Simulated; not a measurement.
## Response to strain in TaC

Take TaC in the rock salt structure (space group Fm-3m, No. 225; a = 4.462 Å) as the base. Axes: x, y, z lie along the cube axes.

Strains are applied to the cell and any free atomic positions relax.

The values are results of r2SCAN, PAW, 500 eV (no spin-orbit coupling), not measurements.

Candidates:
(a) strain tensor (xx, yy, zz, yz, xz, xy) = (+1.42, +0.10, +0.17, +0.88, +0.44, +0.03) %
(b) isotropic strain +2.92 %
(c) isotropic strain −1.01 %

Notes on the quantities. energy relative to the base: free energy F.

Problem. Order them by energy relative to the base, lowest first.

Solution. (a) strain tensor (xx, yy, zz, yz, xz, xy) = (+1.42, +0.10, +0.17, +0.88, +0.44, +0.03) % (+7.6 meV/atom), (c) isotropic strain −1.01 % (+11 meV/atom), (b) isotropic strain +2.92 % (+82 meV/atom)

Without a gap, meshes like the base's 18×18×18 leave anisotropic stresses uncertain by several tenths of a GPa, and small strain energies with them. Whether these cells are dynamically stable was not tested. The final runs are not spin-polarised. An odd electron count without spin: TaC.
